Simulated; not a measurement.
What tensor shear ε_yz = +1.90 % does to AgRhS2O8

The reference is AgRhS2O8 (space group C2/m, No. 12; a cell from a computed database, its experimental status unchecked).

```
AgRhS2O8
1.0
    3.98646    -2.58055     0.00000
    3.98646     2.58055     0.00000
   -0.12186     0.00000     7.25335
Ag Rh S O
1 1 2 8
Direct
  0.00000   0.00000   0.50000
  0.00000   0.00000   0.00000
  0.35813   0.35813   0.21250
  0.64187   0.64187   0.78750
  0.27527   0.27527   0.38904
  0.72473   0.72473   0.61096
  0.23392   0.70875   0.20529
  0.76608   0.29125   0.79471
  0.29125   0.76608   0.79471
  0.70875   0.23392   0.20529
  0.24983   0.24983   0.04360
  0.75017   0.75017   0.95640
```

Cartesian axes are those of the cell as printed.

One thing is altered: tensor shear ε_yz = +1.90 % (engineering shear γ = 0.0380), atoms relaxed at fixed cell.

Computed with PBEsol/PAW, no spin-orbit coupling, earlier PAW set. Γ-centred 6×6×4 mesh, Fermi–Dirac width 0.05 eV.

| quantity | base | changed | shift |
|---|---|---|---|
| volume per atom | 12.44 Å³ | 12.43 Å³ | -0.004 Å³ |
| shortest interatomic distance | 1.451 Å | 1.451 Å | 0.000 Å |
| energy relative to the base (free energy F) | 0 meV/atom | +0.7 meV/atom | +0.7 meV/atom |
| band gap (an upper bound: an edge found on the path is not a true extremum; the changed cell) | 1.13 eV | 1.08 eV | -0.05 eV |
| largest internal atomic displacement | – | 0.249 Å | – |
| stress (xx, yy, zz, yz, xz, xy; compression positive) | – | (0.42, -0.29, 0.43, -0.68, -0.01, 0.30) GPa | – |

Final structure:

```yaml
crystal:
  lattice:
    - [3.98646, -2.58055, -0.04903]
    - [3.98646, 2.58055, 0.04903]
    - [-0.12186, 0.13781, 7.25335]
  atoms:
    - { symbol: Ag, position: [0.00000, 0.00000, 0.50000] }
    - { symbol: Rh, position: [0.00000, 0.00000, 0.00000] }
    - { symbol: S, position: [0.36979, 0.34797, 0.21119] }
    - { symbol: S, position: [0.63021, 0.65203, 0.78881] }
    - { symbol: O, position: [0.27276, 0.28283, 0.38791] }
    - { symbol: O, position: [0.72724, 0.71717, 0.61209] }
    - { symbol: O, position: [0.28468, 0.69122, 0.19050] }
    - { symbol: O, position: [0.71532, 0.30878, 0.80950] }
    - { symbol: O, position: [0.27698, 0.81234, 0.78580] }
    - { symbol: O, position: [0.72302, 0.18766, 0.21420] }
    - { symbol: O, position: [0.24645, 0.25213, 0.04341] }
    - { symbol: O, position: [0.75355, 0.74787, 0.95659] }
```

The cells carry an imposed strain or load. Whether these cells are dynamically stable was not tested.
